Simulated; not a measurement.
**Be2C, response to strain**

The parent structure is Be$_{2}$C (space group Fm-3m, No. 225; a = 4.3285 Å). Axes: x, y, z lie along the cube axes.

Strains are applied to the cell and any free atomic positions relax; under biaxial strain the out-of-plane vector relaxes too.

Method: PBE (PAW, no spin-orbit coupling).

Notes on the quantities. energy relative to the base: free energy F.

```json
[
 {"biaxial strain, plane normal [001], relaxed out of plane (%)": "0", "energy relative to the base (meV/atom)": "0.0"},
 {"biaxial strain, plane normal [001], relaxed out of plane (%)": "0.5", "energy relative to the base (meV/atom)": "0.6"},
 {"biaxial strain, plane normal [001], relaxed out of plane (%)": "1", "energy relative to the base (meV/atom)": "2.4"},
 {"biaxial strain, plane normal [001], relaxed out of plane (%)": "1.5", "energy relative to the base (meV/atom)": "5.4"},
 {"biaxial strain, plane normal [001], relaxed out of plane (%)": "2", "energy relative to the base (meV/atom)": "?"},
 {"biaxial strain, plane normal [001], relaxed out of plane (%)": "2.5", "energy relative to the base (meV/atom)": "14.8"},
 {"biaxial strain, plane normal [001], relaxed out of plane (%)": "3", "energy relative to the base (meV/atom)": "21.1"}
]
```

Question: Fit ΔE = Aε² + Bε³ (ε in %) to the rows shown and predict the withheld row.

Answer: Least squares on the printed values gives A = 2.46 and B = -0.038 meV/atom (largest residual 0.0 meV/atom); this predicts 9.5 meV/atom, and the run gives 9.5 meV/atom, in agreement.

Whether these cells are dynamically stable was not tested.
